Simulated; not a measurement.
Start of a relaxation of CaSi2 (0 0 1) on germanium (1 1 1) (film strained to the substrate, started from cuts of the bulks and a machine-learned relaxation), prepared with a machine-learned potential:

```yaml
crystal:
  lattice:
    - [4.07293, 0.00000, 0.00699]
    - [-2.03647, 3.52727, 0.00814]
    - [1.26259, 1.02759, 42.04059]
  atoms:
    - { symbol: Ge, position: [0.89784, 0.86291, 0.03952] }
    - { symbol: Ge, position: [0.57574, 0.21680, 0.00507] }
    - { symbol: Ge, position: [0.20365, 0.46690, 0.11796] }
    - { symbol: Ge, position: [0.88044, 0.80619, 0.09842] }
    - { symbol: Ge, position: [0.50267, 0.11767, 0.19649] }
    - { symbol: Ge, position: [0.17861, 0.45741, 0.17697] }
    - { symbol: Ge, position: [0.69836, 0.71388, 0.28773] }
    - { symbol: Ge, position: [0.40190, 0.02298, 0.25741] }
    - { symbol: Ca, position: [0.61165, 0.23839, 0.93355] }
    - { symbol: Ca, position: [0.99279, 0.96219, 0.81312] }
    - { symbol: Si, position: [0.25433, 0.55562, 0.98264] }
    - { symbol: Si, position: [0.34707, 0.64173, 0.76594] }
    - { symbol: Si, position: [0.96750, 0.92974, 0.88336] }
    - { symbol: Si, position: [0.64015, 0.27552, 0.86312] }
    - { symbol: Ca, position: [0.46983, 0.71523, 0.48240] }
    - { symbol: Ca, position: [0.90247, 0.44948, 0.36080] }
    - { symbol: Si, position: [0.11272, 0.03407, 0.52989] }
    - { symbol: Si, position: [0.25818, 0.12991, 0.31644] }
    - { symbol: Si, position: [0.84487, 0.40813, 0.43175] }
    - { symbol: Si, position: [0.52793, 0.75633, 0.41192] }
    - { symbol: Ca, position: [0.04023, 0.99154, 0.70921] }
    - { symbol: Ca, position: [0.41984, 0.68450, 0.58649] }
    - { symbol: Si, position: [0.68503, 0.31118, 0.75692] }
    - { symbol: Si, position: [0.77543, 0.36520, 0.53863] }
    - { symbol: Si, position: [0.39573, 0.67032, 0.65764] }
    - { symbol: Si, position: [0.06443, 0.00581, 0.63807] }
```

Level of theory: PBE (plane waves to 420 eV, PAW). Spin–orbit coupling is left out; the runs are not spin-polarised. Its k-point mesh 9×9×1, Fermi–Dirac width 0.05 eV.

Held fixed: cell quantities a, b, gamma; free forces relaxed under 0.04 eV/Å.

**Question.** What does it relax into, and how much energy is released?

**Answer.** The energy falls by 1.041 eV, and the end has space group P1.

```yaml
crystal:
  lattice:
    - [4.07281, -0.00009, 0.03274]
    - [-2.03641, 3.52730, -0.00284]
    - [1.52716, 1.04790, 42.70876]
  atoms:
    - { symbol: Ge, position: [0.82737, 0.87514, 0.04221] }
    - { symbol: Ge, position: [0.51974, 0.21738, 0.01063] }
    - { symbol: Ge, position: [0.09493, 0.51792, 0.12200] }
    - { symbol: Ge, position: [0.77413, 0.85809, 0.10203] }
    - { symbol: Ge, position: [0.34978, 0.18383, 0.20197] }
    - { symbol: Ge, position: [0.02898, 0.52531, 0.18052] }
    - { symbol: Ge, position: [0.98622, 0.46370, 0.28544] }
    - { symbol: Ge, position: [0.55379, 0.93373, 0.24716] }
    - { symbol: Ca, position: [0.56745, 0.24242, 0.93738] }
    - { symbol: Ca, position: [0.97816, 0.95215, 0.81574] }
    - { symbol: Si, position: [0.20352, 0.55952, 0.98461] }
    - { symbol: Si, position: [0.33996, 0.63497, 0.77056] }
    - { symbol: Si, position: [0.93244, 0.92637, 0.88802] }
    - { symbol: Si, position: [0.61332, 0.26754, 0.86556] }
    - { symbol: Ca, position: [0.52365, 0.73860, 0.47877] }
    - { symbol: Ca, position: [0.93205, 0.44788, 0.35755] }
    - { symbol: Si, position: [0.16199, 0.05609, 0.52392] }
    - { symbol: Si, position: [0.29829, 0.12898, 0.30869] }
    - { symbol: Si, position: [0.88824, 0.42257, 0.42903] }
    - { symbol: Si, position: [0.56917, 0.76357, 0.40647] }
    - { symbol: Ca, position: [0.04601, 0.99052, 0.70810] }
    - { symbol: Ca, position: [0.45613, 0.70071, 0.58632] }
    - { symbol: Si, position: [0.68409, 0.30763, 0.75341] }
    - { symbol: Si, position: [0.81795, 0.38349, 0.54099] }
    - { symbol: Si, position: [0.41057, 0.67518, 0.65845] }
    - { symbol: Si, position: [0.09146, 0.01634, 0.63594] }
```
